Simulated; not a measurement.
Starting geometry of a relaxation of a model of amorphous Ti20O38, as a relaxation without the moments of this run left it. It is a model cell: composition and starting density were chosen by hand, and all elements were melted together. Formal charges leave 4 electrons over.

```
CELL_PARAMETERS angstrom
      8.65700    -0.11772     0.12869
     -0.11772     9.04003    -0.27403
      0.12869    -0.27403     8.84392
ATOMIC_POSITIONS crystal
  Ti 0.78687 0.42284 0.21583
  Ti 0.38260 0.28882 0.75077
  Ti 0.51277 0.02691 0.61255
  Ti 0.54703 0.64113 0.70594
  Ti 0.25514 0.01306 0.27988
  Ti 0.80995 0.05143 0.29382
  Ti 0.79199 0.97759 0.92982
  Ti 0.67882 0.75382 0.39992
  Ti 0.50193 0.19408 0.10314
  Ti 0.75811 0.33754 0.57849
  Ti 0.11968 0.49030 0.56435
  Ti 0.42365 0.77174 0.05766
  Ti 0.93900 0.82125 0.61503
  Ti 0.85736 0.58707 0.88150
  Ti 0.20442 0.54878 0.92428
  Ti 0.25531 0.87282 0.71692
  Ti 0.09333 0.22328 0.09845
  Ti 0.06643 0.18383 0.75492
  Ti 0.43018 0.53375 0.29779
  Ti 0.97926 0.76090 0.20509
  O  0.18459 0.31476 0.91662
  O  0.73137 0.74704 0.60090
  O  0.71395 0.50170 0.72772
  O  0.55468 0.37188 0.22452
  O  0.55253 0.25196 0.60946
  O  0.03127 0.51092 0.78199
  O  0.18478 0.81987 0.23139
  O  0.19304 0.29835 0.62080
  O  0.12060 0.71685 0.60107
  O  0.42152 0.97621 0.11846
  O  0.64919 0.97255 0.42024
  O  0.88097 0.22895 0.68218
  O  0.76723 0.46462 0.02131
  O  0.03821 0.08352 0.25517
  O  0.93321 0.46312 0.49910
  O  0.57333 0.73062 0.91249
  O  0.88203 0.79546 0.83650
  O  0.77494 0.24834 0.37165
  O  0.81775 0.62073 0.28464
  O  0.70411 0.11277 0.11114
  O  0.02444 0.63197 0.03921
  O  0.66356 0.01107 0.77904
  O  0.36832 0.51456 0.75134
  O  0.49492 0.26863 0.92722
  O  0.83589 0.87901 0.12541
  O  0.44648 0.80862 0.62866
  O  0.32923 0.07439 0.75620
  O  0.34246 0.02337 0.45607
  O  0.29148 0.20835 0.18427
  O  0.90537 0.86380 0.40640
  O  0.97319 0.10793 0.94555
  O  0.06378 0.98776 0.67056
  O  0.55690 0.56953 0.46802
  O  0.26271 0.77103 0.89566
  O  0.99033 0.36988 0.18519
  O  0.24935 0.50554 0.39415
  O  0.51441 0.72685 0.25040
  O  0.33713 0.56679 0.08690
```

All values below come from PBE, scalar-relativistic without spin-orbit coupling (plane waves to 420 eV, PAW). Sampling: one k-point at (1/4, 1/4, 1/4); Fermi-Dirac width 0.01 eV; collinear spin, started from moments on atoms (at the end a net moment of 0.0 μB, with unpaired spins of both signs, a broken-symmetry state; no other order was tried). One k-point is coarse where levels lie close to the Fermi energy, as here: forces can move by some tenths of an eV/Å on a denser mesh. The cell may change its volume and shape.

Cut-offs for bonds: Ti-Ti 3.12 Å, Ti-O 2.34 Å, O-O 1.58 Å. Two cations that share two anions don't count as bonded, nor two that share one unless they lie closer than Ti-Ti 3.04 Å.

Task: What does the relaxation do?

Result: The energy falls by 0 meV/atom in 6 steps, and the largest force component goes from 0.14 to 0.029 eV/Å. The calculation finished and met its thresholds. The volume changes by +0.1 %, to 691.6 Å³ (the energy change holds a step of up to some meV/atom where a fresh plane-wave basis is taken at the new cell). Stress components of up to 0.0 GPa stay. Mean coordination at one set of cut-offs (metal atoms count anions alone where O, N, F or Cl are present): Ti 5.30 to 5.30, O 2.79 to 2.79.
